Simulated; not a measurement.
The reference is HgSe in the zinc blende structure (space group F-43m, No. 216; a = 6.133 Å).

Level of theory: PBEsol, no spin-orbit coupling, earlier PAW set.

Base values:

```
Item                                Value
-----------------------------  ----------
Density                        8.05 g/cm³
Band gap                             zero
Shortest interatomic distance     2.656 Å
```

Perturbation: Zn takes the place of Hg on all its sites; the structure is relaxed again.

Tabulated Pauling electronegativity and covalent radius: Hg 2.00, 1.32 Å; Zn 1.65, 1.22 Å.

**Question.** Predict the new hole mass.

**Answer.** The hole mass (degenerate bands, along [100]) is 0.096, 0.58, 0.58 mₑ (at Γ).

**Question.** What happens to the density?

**Answer.** The density falls by 2.69 g/cm³, from 8.05 g/cm³ to 5.36 g/cm³.

**Question.** What does the calculation give for the band gap after the change?

**Answer.** The band gap changes from zero to 1.23 eV.

**Question.** Estimate the effect on the shortest interatomic distance.

**Answer.** The shortest interatomic distance shrinks by 0.216 Å to 2.440 Å.

Leaving out spin-orbit coupling changes the band edges of both compounds. In ZnSe it would split the threefold valence-band top and so change the hole masses. Masses are band curvatures over ±0.01 Å⁻¹ around the edge. Stability against distortions was not tested. The final runs are not spin-polarised. Zinc blende HgSe is a zero-gap semimetal in experiment too, while PBEsol underestimates the gap of ZnSe.
